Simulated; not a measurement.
Cl on an anion site across 6 hosts. The numbers are results of PBE, PAW (plane waves to 420 eV), not measurements. Only the charges +1, 0 and −1 were run, so "+1 throughout" means among these: a +2 state in the oxides, the counterpart of +1 in LiF, is untested. Charged cells are image-corrected, with a doubtful potential alignment in corundum, beta Ga2O3 and MgO; levels hold to tenths of an eV, spin–orbit coupling is left out, only levels at least 0.1 eV inside the gap count (those within 0.2 eV of an edge may still be shallow), and each defect is the lowest state found from one start.

```tsv
host	site at the start	sites, k-points	gap (eV)	localised charge states	levels above the VBM (eV)
metastable anatase TiO2	the O site	108, 2×2×2 shifted	2.13	+1	none; +1 throughout
corundum	the O site	120, 2×2×2 Γ-centred	5.85	+1	none; +1 throughout
beta Ga2O3	the O(3,4-fold) site	120, 2×2×2 shifted	2.01	+1	none; +1 throughout
rock-salt LiF	the F site	64, 2×2×2 shifted	8.83	+1, 0	(+1/0) 0.36
rock-salt MgO	the O site	64, 2×2×2 shifted	4.46	+1	none; +1 throughout
metastable alpha Ga2O3	the O site	120, 2×2×2 Γ-centred	2.40	+1	none; +1 throughout
```

The lowest level as a share of the gap: rock-salt LiF: 0.36 / 8.83 = 0.04. No level between the charges run in metastable anatase TiO2, corundum, beta Ga2O3, rock-salt MgO, metastable alpha Ga2O3.
